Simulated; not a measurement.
A structure of Co-slab on MoS2 (a run towards one local minimum of the spacing) (MoS2 trigonal-prismatic (1H); layers strained to one cell; started ferromagnetic) off equilibrium:

```yaml
crystal:
  lattice:
    - [6.30796, 0.00000, 0.00000]
    - [-3.15398, 5.46286, 0.00000]
    - [0.00000, 0.00000, 30.00500]
  atoms:
    - { symbol: S, position: [0.33333, 0.16667, 0.29995] }
    - { symbol: S, position: [0.33333, 0.66667, 0.29995] }
    - { symbol: S, position: [0.83333, 0.16667, 0.29995] }
    - { symbol: S, position: [0.83333, 0.66667, 0.29995] }
    - { symbol: Mo, position: [0.16667, 0.33333, 0.35194] }
    - { symbol: Mo, position: [0.16667, 0.83333, 0.35194] }
    - { symbol: Mo, position: [0.66667, 0.33333, 0.35194] }
    - { symbol: Mo, position: [0.66667, 0.83333, 0.35194] }
    - { symbol: S, position: [0.33333, 0.16667, 0.40393] }
    - { symbol: S, position: [0.33333, 0.66667, 0.40393] }
    - { symbol: S, position: [0.83333, 0.16667, 0.40393] }
    - { symbol: S, position: [0.83333, 0.66667, 0.40393] }
    - { symbol: Co, position: [0.38095, 0.47619, 0.50058], spin: 1.7 }
    - { symbol: Co, position: [0.52381, 0.90476, 0.50058], spin: 1.7 }
    - { symbol: Co, position: [0.66667, 0.33333, 0.50058], spin: 1.7 }
    - { symbol: Co, position: [0.80952, 0.76191, 0.50058], spin: 1.7 }
    - { symbol: Co, position: [0.95238, 0.19048, 0.50058], spin: 1.7 }
    - { symbol: Co, position: [0.09524, 0.61905, 0.50058], spin: 1.7 }
    - { symbol: Co, position: [0.23810, 0.04762, 0.50058], spin: 1.7 }
    - { symbol: Co, position: [0.42857, 0.28571, 0.56707], spin: 1.7 }
    - { symbol: Co, position: [0.57143, 0.71429, 0.56707], spin: 1.7 }
    - { symbol: Co, position: [0.71429, 0.14286, 0.56707], spin: 1.7 }
    - { symbol: Co, position: [0.85714, 0.57143, 0.56707], spin: 1.7 }
    - { symbol: Co, position: [0.00000, 0.00000, 0.56707], spin: 1.7 }
    - { symbol: Co, position: [0.14286, 0.42857, 0.56707], spin: 1.7 }
    - { symbol: Co, position: [0.28571, 0.85714, 0.56707], spin: 1.7 }
    - { symbol: Co, position: [0.38095, 0.47619, 0.63356], spin: 1.7 }
    - { symbol: Co, position: [0.52381, 0.90476, 0.63356], spin: 1.7 }
    - { symbol: Co, position: [0.66667, 0.33333, 0.63356], spin: 1.7 }
    - { symbol: Co, position: [0.80952, 0.76191, 0.63356], spin: 1.7 }
    - { symbol: Co, position: [0.95238, 0.19048, 0.63356], spin: 1.7 }
    - { symbol: Co, position: [0.09524, 0.61905, 0.63356], spin: 1.7 }
    - { symbol: Co, position: [0.23810, 0.04762, 0.63356], spin: 1.7 }
    - { symbol: Co, position: [0.42857, 0.28571, 0.70005], spin: 1.7 }
    - { symbol: Co, position: [0.57143, 0.71429, 0.70005], spin: 1.7 }
    - { symbol: Co, position: [0.71429, 0.14286, 0.70005], spin: 1.7 }
    - { symbol: Co, position: [0.85714, 0.57143, 0.70005], spin: 1.7 }
    - { symbol: Co, position: [0.00000, 0.00000, 0.70005], spin: 1.7 }
    - { symbol: Co, position: [0.14286, 0.42857, 0.70005], spin: 1.7 }
    - { symbol: Co, position: [0.28571, 0.85714, 0.70005], spin: 1.7 }
```

Computed with PBE+D3(BJ) (plane waves to 420 eV, PAW). Spin–orbit coupling is left out. Its k-point mesh 6×6×1, Fermi–Dirac width 0.05 eV. A dipole correction is on.

Task: What forces act on the atoms (eV/Å, in the order given)?

Result: 
```tsv
atom	Fx	Fy	Fz
S1	-0.001	-0.004	-0.162
S2	0.000	0.000	-0.164
S3	0.004	0.001	-0.162
S4	-0.003	0.003	-0.162
Mo5	-0.003	-0.008	0.014
Mo6	-0.006	0.007	0.014
Mo7	0.000	0.000	0.105
Mo8	0.009	0.002	0.014
S9	-0.063	-0.106	0.567
S10	0.000	0.000	0.527
S11	0.123	-0.001	0.567
S12	-0.060	0.107	0.567
Co13	-0.008	0.050	-0.126
Co14	-0.039	-0.032	-0.126
Co15	0.000	0.000	-0.003
Co16	0.115	-0.139	-0.440
Co17	-0.178	-0.030	-0.440
Co18	0.047	-0.018	-0.126
Co19	0.063	0.170	-0.440
Co20	-0.004	0.013	-0.624
Co21	0.012	0.003	-0.605
Co22	-0.009	-0.010	-0.624
Co23	0.013	-0.003	-0.624
Co24	0.000	0.000	-0.607
Co25	-0.003	-0.012	-0.605
Co26	-0.008	0.009	-0.605
Co27	-0.003	-0.003	0.518
Co28	0.004	-0.001	0.518
Co29	0.000	0.000	0.520
Co30	0.002	0.004	0.524
Co31	0.003	-0.004	0.524
Co32	-0.001	0.004	0.518
Co33	-0.005	0.000	0.524
Co34	0.002	-0.001	0.089
Co35	-0.001	-0.002	0.091
Co36	0.000	0.002	0.089
Co37	-0.002	-0.001	0.089
Co38	0.000	0.000	0.085
Co39	-0.001	0.002	0.091
Co40	0.002	0.000	0.091
```
